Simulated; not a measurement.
A computed series for MgSe: response to strain

The reference is MgSe in the rock salt structure (space group Fm-3m, No. 225; a = 5.450 Å). Axes: x, y, z lie along the cube axes.

Strains are applied to the cell and any free atomic positions relax.

Level of theory: PBEsol (PAW, spin-orbit coupling left out).

Candidates:
(a) uniaxial strain ε_zz = +1.50 %
(b) uniaxial strain ε_zz = −1.50 %
(c) uniaxial strain ε_zz = +0.50 %

Base values:

```
Item                  Result
-------------------  -------
Smallest direct gap  2.50 eV
```

### Question
Order them by smallest direct gap, lowest first.

### Answer
(a) uniaxial strain ε_zz = +1.50 % (2.36 eV), (c) uniaxial strain ε_zz = +0.50 % (2.46 eV), (b) uniaxial strain ε_zz = −1.50 % (2.58 eV)

Gaps are read on the SCF mesh and a high-symmetry path. No phonon test of stability was made.
